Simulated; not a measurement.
Subject: the energy of one form of Si over another. The value is E(A) − E(B), in meV per atom.

A: Si (P6₃/mmc), 4 atoms in the cell; this is a structure built by hand that this text hasn't matched to a measured one, k-point mesh 12×12×4 on the run's own vectors.
```
CELL_PARAMETERS angstrom
      4.12757     0.00000     0.00000
     -2.06378     3.57458     0.00000
      0.00000     0.00000     4.99429
ATOMIC_POSITIONS crystal
  Si 0.00000 0.00000 0.25000
  Si 0.00000 0.00000 0.75000
  Si 0.33333 0.66667 0.25000
  Si 0.66667 0.33333 0.75000
```

B: Si (diamond, Fd-3m), 2 atoms in the cell, k-point mesh 10×10×10 on the run's own vectors.
```xyz
2
Lattice="0.0000 2.7105 2.7105 2.7105 0.0000 2.7105 2.7105 2.7105 0.0000" Properties=species:S:1:pos:R:3 pbc="T T T"
Si     4.0658     4.0658     4.0658
Si     2.7105     2.7105     2.7105
```

All numbers come from an electronic-structure code, plane waves with PAW, its PAW set soft_1, cutoff 420 eV, 500 eV for r2SCAN. The structures are at rest with PBE+D3(BJ); other levels are single points on them. Neutral cells; Fermi-Dirac smearing of at most 0.05 eV in the solids, energies taken to zero width. The lattices are those relaxed with PBE+D3(BJ), so at other levels the solids can be strained, which adds to the spread. A dispersion term (D3(BJ), or D4 for r2SCAN) was computed beside these levels and is taken off wherever the name lacks it. Static lattices, no vibrational contributions. No phonons were computed, so the higher form may be unstable once its symmetry is let go.

Predict the value from r2SCAN.

665 meV/atom for A less B, so Si (diamond, Fd-3m) (B) lies lower.

What do the other levels give, and how wide is the spread?


```csv
Functional,value (meV/atom),less r2SCAN
PBE,538,-127
```

The levels shown span 127 meV/atom, from PBE (538) to r2SCAN (665).
